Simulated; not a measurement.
**A short convergence ladder for BAs (R3m, 2 atoms in the cell)**

```xyz
2
Lattice="0.0000 2.3828 2.3828 2.3828 0.0000 2.3828 2.3828 2.3828 0.0000" Properties=species:S:1:pos:R:3 pbc="T T T"
B      0.0289     0.0289     0.0289
As     1.1914     1.1914     1.1914
```

Base method: PBE, PAW files (plane waves).

Base settings: basis.ecutwfc = 420 eV; kpoints.mp_grid.grid = 9 9 9; hamiltonian.xc = pbe; hamiltonian.pseudopotentials = {kind: paw} (the program's default PAW files); scf.occupations.method = fermi_dirac; scf.occupations.width = 0.02 eV.

**The width of Fermi-Dirac smearing**

The mesh stays at the base's, so the ladder's end is converged at best in this setting alone.

Only quantities that move along the ladder and can be compared are tabulated.

| scf.occupations.width | free energy less the last step's (meV/atom) | pressure (GPa) | largest difference of a force vector from the last step's (eV/Å) |
|---|---|---|---|
| 1 eV | -210.80 | 7.22 | 0.217 |
| 0.5 eV | -17.89 | 4.13 | 0.068 |
| 0.2 eV | -0.39 | 3.97 | 0.007 |
| 0.1 eV | 0.00 | 3.98 | 0.000 |

Widest scf.occupations.width that holds the forces within 0.02 eV/Å of the last step, with all finer ones: 0.2 eV; the step before is off by 0.068 eV/Å.

Widest scf.occupations.width that holds the pressure within 1 GPa of the last step, with all finer ones: 0.5 eV; the step before is off by 3.2 GPa.

Widest scf.occupations.width that holds the free energy within 2 meV/atom of the last step, with all finer ones: 0.2 eV; the step before is off by 18 meV/atom.

On the base run: the starting cell has typed, rounded lattice constants, without a prior relaxation at this level. Its lattice was rescaled by up to half a per cent. One atom was moved a little off its site on purpose. In the base run, with a pressure of about 4 GPa the cell is away from its equilibrium volume at this level. The program's pressure includes its estimate of the finite-basis (Pulay) stress.

Keys are those of the program.
